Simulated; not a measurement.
**Pd with two functionals, x(Ag) = 0.75, 4 atoms, C2/m**

Consider Pd in the fcc (Cu type) structure (space group Fm-3m, No. 225; a = 3.9428 Å).

(Cell as relaxed with PBE.)

Levels (PAW): PBE (420 eV, no spin-orbit coupling); r2SCAN (500 eV, no SOC).

Each level relaxes its own structure.

```tsv
base	PBE	r2SCAN
volume per atom	15.32 Å³	14.93 Å³
lattice parameter a	3.943 Å	3.908 Å
band gap	zero	zero
```

Now apply this change: Ag replaces 75.0 % of the Pd, ordered in a cell of 4 atoms (starting symmetry C2/m) and fully relaxed.

```json
[
 {"quantity": "mixing energy (to 0.01 eV only: unlike meshes or grids)", "PBE": "-0.05 eV/atom", "r2SCAN": "-0.07 eV/atom"},
 {"quantity": "shortest interatomic distance", "PBE": "2.864 Å", "r2SCAN": "2.835 Å"}
]
```

PBE's mixing energy lies 0.02 eV/atom above r2SCAN's; PBE's shortest interatomic distance lies 0.0283 Å above r2SCAN's (1.0 %). Neither level is exact; r2SCAN is the comparison here, not a measurement.

Each cell is one ordered arrangement of few atoms, which overstates ordering effects compared with a random alloy. Whether these cells are dynamically stable was not tested. All final runs are without spin polarisation. Pd has a high density of states at the Fermi level and may be magnetic at this level.
